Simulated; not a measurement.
For P3N5 (C2/c, No. 15; structure not from a measured cell), PBEsol (plane waves, PAW) gives:

```
Quantity                             Value
---------------------------  -------------
volume per atom              12.42 Å³/atom
band gap at the PBEsol cell        3.53 eV
```

**Question.** What does r²SCAN (plane waves, PAW) give for the same quantities?

**Answer.** 
- equilibrium volume per atom: 12.32 Å³/atom (shrinks by 0.8 %)
- band gap at the PBEsol cell: 4.10 eV (goes up by 0.57 eV)

For comparison: band gap 5.87 ± 0.2 eV (measured, temperature not stated, no zero-point or thermal correction, soft X-ray emission and absorption; as tabulated in Tolhurst et al. (2016), doi:10.1002/chem.201601149).

Changes are worked out from the printed values.

Unless a cell is named, each level is at its own relaxed cell (PBEsol 12.42, r²SCAN 12.32 Å³/atom).

Density-functional gaps are differences of (generalised) Kohn–Sham levels.

Caveats: the relaxation could not lower the start's symmetry, so the cell can be a saddle point above a distorted one (PBEsol, r²SCAN). The program's density-functional and Hartree–Fock values are scalar-relativistic unless marked +SOC, with PAW data made under PBE.

The program is a quantum-chemistry and plane-wave code.
